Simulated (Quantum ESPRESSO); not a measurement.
Worked example: self-consistent single point of zinc-blende GaN with one atom displaced (R3m, 2 atoms in the cell) in Quantum ESPRESSO.

Computed with PBE, PseudoDojo standard norm-conserving (PBE) pseudopotentials (plane waves; Quantum ESPRESSO).

The change in words: lattice scaled by 0.98; ecutwfc: 85 Ry → 34 Ry. Reference geometry:
```
GaN
1.0
    0.00000     2.24870     2.24870
    2.24870     0.00000     2.24870
    2.24870     2.24870     0.00000
Ga N
1 1
Direct
  0.00642   0.00642   0.00642
  0.25000   0.25000   0.25000
```

Reference input (self-consistent single point, DFT, PBE, plane waves, PseudoDojo standard norm-conserving (PBE) pseudopotentials): ecutwfc = 85 Ry; occupations = smearing; smearing = fd; degauss = 0.00147 Ry; potentials = {Ga: Ga.upf, N: N.upf}; K_POINTS = automatic 5 5 5 0 0 0; conv_thr = 1e-09 Ry; mixing_beta = 0.7. This run's input differs from it in these lines:

```diff
@@ -13,3 +13,3 @@
     ntyp = 2
-    ecutwfc = 85
+    ecutwfc = 34
     occupations = 'smearing'
@@ -26,5 +26,5 @@
 CELL_PARAMETERS angstrom
-   0.0000000000     2.2487000000     2.2487000000
-   2.2487000000     0.0000000000     2.2487000000
-   2.2487000000     2.2487000000     0.0000000000
+   0.0000000000     2.2037260000     2.2037260000
+   2.2037260000     0.0000000000     2.2037260000
+   2.2037260000     2.2037260000     0.0000000000
 ATOMIC_POSITIONS crystal
```

Output (repeated stretches shortened):

```
     Self-consistent Calculation

     iteration #  1     ecut=    34.00 Ry     beta= 0.70

---- Real-time Memory Report at c_bands before calling an iterative solver
            44 MiB given to the printing process from OS
            11 MiB allocation reported by mallinfo(arena+hblkhd)
------------------

     negative rho (up, down):  2.943E-04 0.000E+00

     total energy              =    -167.33508615 Ry
     estimated scf accuracy    <       2.28234693 Ry

     iteration #  2     ecut=    34.00 Ry     beta= 0.70

---- Real-time Memory Report at c_bands before calling an iterative solver
   [... lines left out ...]

---- Real-time Memory Report at c_bands before calling an iterative solver
            46 MiB given to the printing process from OS
            13 MiB allocation reported by mallinfo(arena+hblkhd)
------------------

     total energy              =    -167.99967855 Ry
     estimated scf accuracy    <          2.2E-09 Ry

     iteration #  9     ecut=    34.00 Ry     beta= 0.70

---- Real-time Memory Report at c_bands before calling an iterative solver
            46 MiB given to the printing process from OS
            13 MiB allocation reported by mallinfo(arena+hblkhd)
------------------
     End of self-consistent calculation

     the Fermi energy is    13.3898 ev

!    total energy              =    -167.99967855 Ry
     estimated scf accuracy    <          5.8E-10 Ry
     smearing contrib. (-TS)   =      -0.00000000 Ry
     internal energy E=F+TS    =    -167.99967855 Ry

     convergence has been achieved in   9 iterations

     Forces acting on atoms (cartesian axes, Ry/au):

     atom    1 type  1   force =    -0.01649271   -0.01649271   -0.01649271
     atom    2 type  2   force =     0.01649271    0.01649271    0.01649271

     Total force =     0.040399     Total SCF correction =     0.000004

          total   stress  (Ry/bohr**3)                   (kbar)     P=   -15834.24
  -0.10763896   0.00022341   0.00022341       -15834.24       32.86       32.86
   0.00022341  -0.10763896   0.00022341           32.86   -15834.24       32.86
   0.00022341   0.00022341  -0.10763896           32.86       32.86   -15834.24

   JOB DONE.
```

The run converged in 9 iterations. Against the reference run the free energy goes up by 39.2 eV/atom, the pressure goes from 6.68 to -1583 GPa, the largest force goes from 0.723 to 0.734 eV/Å and the gap on the mesh goes from 1.738 to 1.704 eV.

The starting cell has typed, rounded lattice constants, without a prior relaxation at this level. Its lattice was rescaled by up to half a per cent. One atom was moved a little off its site on purpose. For this run, on top of that: lattice scaled by 0.98. At the lowered cutoff the energy, pressure, forces and gap all carry the error of an incomplete plane-wave basis. Nearly all of the jump in energy and pressure is this error, not the effect of the compression.
